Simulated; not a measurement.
A structure of zinc blende HgS, (110) cell, strained to CdSe (HgS held in this type, which need not be the stable form; held in plane at the lattice of CdSe) off equilibrium:

```
CELL_PARAMETERS angstrom
      4.38166     0.00000     0.00000
      0.00000     6.19481     0.00000
      0.00000     0.00000     4.14176
ATOMIC_POSITIONS crystal
  Hg 0.00000 0.00000 0.00000
  S  0.50000 0.25000 0.00000
  Hg 0.50000 0.50000 0.50000
  S  0.00000 0.75000 0.50000
```

These are PBE (plane waves to 420 eV, PAW) values and carry that method's errors. Scalar-relativistic, without spin–orbit coupling. Its k-point mesh 7×5×8, Fermi–Dirac width 0.01 eV.

### Question
What forces act on the atoms (eV/Å, in the order given), and what is the pressure?

### Answer
```csv
atom,Fx,Fy,Fz
Hg1,0.000,0.137,0.000
S2,0.000,-0.137,0.000
Hg3,0.000,0.137,0.000
S4,0.000,-0.137,0.000
```

Pressure: -1.82 GPa.
